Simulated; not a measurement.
```xyz
48
Lattice="4.0512 0.0000 0.0000 0.0000 8.1024 0.0000 0.0000 0.0000 34.5664" Properties=species:S:1:pos:R:3 pbc="T T T"
As     2.0256     0.0000    34.5941
Ge     2.0256     4.0512    -0.0525
Ge     2.0256     2.0797     1.4629
Ge     2.0256     6.0227     1.4629
Ge     0.0000     1.9937     2.9060
Ge     0.0000     6.1088     2.9060
Ge     0.0000     0.0000     4.3789
Ge     0.0000     4.0512     4.3163
Ge     2.0256     0.0000     5.8180
Ge     2.0256     4.0512     5.7720
Ge     2.0256     2.0389     7.2388
Ge     2.0256     6.0635     7.2388
Ge     0.0000     2.0382     8.6843
Ge     0.0000     6.0642     8.6843
Ge     0.0000     0.0000    10.1109
Ge     0.0000     4.0512    10.1475
Ge     2.0256     0.0000    11.5521
Ge     2.0256     4.0512    11.5949
Ge     2.0256     2.0038    13.0198
Ge     2.0256     6.0987    13.0198
Ge     0.0000     2.0667    14.4609
Ge     0.0000     6.0357    14.4609
Ge     0.0000     0.0000    15.8606
Ge     0.0000     4.0512    15.9420
As     2.0256     0.0000    17.3805
Ge     2.0256     4.0512    17.3525
Al     2.0256     2.0580    18.7939
Al     2.0256     6.0445    18.7939
As     0.0000     1.9978    20.2315
As     0.0000     6.1047    20.2315
Al     0.0000     0.0000    21.6894
Al     0.0000     4.0512    21.6368
As     2.0256     0.0000    23.1178
As     2.0256     4.0512    23.0762
Al     2.0256     2.0370    24.5271
Al     2.0256     6.0654    24.5271
As     0.0000     2.0374    25.9609
As     0.0000     6.0651    25.9609
Al     0.0000     0.0000    27.3738
Al     0.0000     4.0512    27.4074
As     2.0256     0.0000    28.8035
As     2.0256     4.0512    28.8465
Al     2.0256     2.0059    30.2550
Al     2.0256     6.0965    30.2550
As     0.0000     2.0195    31.6916
As     0.0000     6.0829    31.6916
Al     0.0000     0.0000    33.1179
Al     0.0000     4.0512    33.1291
```

The numbers are results of PBE (plane waves to 420 eV, PAW), not measurements. No spin–orbit coupling; PBE gaps are too small against experiment. Its k-point mesh 8×4×1, Fermi–Dirac width 0.01 eV.

Q: This cell holds two materials in layers. Name them, and give its gap.

A: A (001) superlattice of 6 double layers of Ge and 6 of AlAs (Ge in the diamond type, AlAs in the zinc blende type), in-plane lattice that of AlAs; at each interface one plane holds As and Ge half and half, in a 1x2 pattern; the cell holds As12Ge24Al12.
The strain of bulk Ge held on this lattice, in plane and along the normal comes out as -0.56 %, then +0.32 %. The PBE gap of the superlattice over the mesh and listed points off it is under 0.05 eV (a finer mesh may close it) and the slope of the mean potential energy in Ge is +0.5 MV/cm × e. The slope of the mean potential energy in AlAs is -0.7 MV/cm × e.
